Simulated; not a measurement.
## InSe: In → As

The reference is InSe in the beta-GaS type structure (space group P6_3/mmc, No. 194; a = 4.017 Å, c = 16.933 Å; layered, stacked along the Cartesian z axis).

Modification: every In is replaced by As, then cell and atoms are relaxed.

Computed with DFT with r2SCAN+rVV10, PAW potentials and a 500 eV plane-wave cutoff, no spin-orbit coupling. Settings: 15×15×3 k-points, 0.05 eV Fermi–Dirac smearing, for the changed cell.

```json
{
 "volume_per_atom": "23.63 Å³ (base 29.57 Å³)",
 "density": "5.41 g/cm³ (base 5.44 g/cm³)",
 "lattice_parameter_a": "3.484 Å (base 4.017 Å)",
 "c/a ratio": "5.163 (base 4.216)",
 "space_group": "P6_3/mmc (No. 194) (base P6_3/mmc (No. 194))",
 "shortest_interatomic_distance": "2.573 Å (base 2.643 Å)",
 "band_gap": "zero (base 0.85 eV)"
}
```

Final structure:

```yaml
crystal:
  lattice:
    - [3.48375, 0.00000, 0.00000]
    - [-1.74188, 3.01702, 0.00000]
    - [0.00000, 0.00000, 17.98652]
  atoms:
    - { symbol: As, position: [0.33333, 0.66667, 0.67125] }
    - { symbol: As, position: [0.66667, 0.33333, 0.17125] }
    - { symbol: As, position: [0.66667, 0.33333, 0.32875] }
    - { symbol: As, position: [0.33333, 0.66667, 0.82875] }
    - { symbol: Se, position: [0.33333, 0.66667, 0.08206] }
    - { symbol: Se, position: [0.66667, 0.33333, 0.58206] }
    - { symbol: Se, position: [0.66667, 0.33333, 0.91794] }
    - { symbol: Se, position: [0.33333, 0.66667, 0.41794] }
```

Cost of the whole job for the changed cell (relaxation, final SCF and bands): about 16 core-minutes (a rough figure).

Stability against distortions was not tested. As relaxed here, AsSe is a hypothetical phase, not in the database extracts checked. All final runs are without spin polarisation. AsSe kept the parent's space group and bonding pattern on relaxing (each As bonds to three Se and one As), though its cell became markedly more elongated along c.
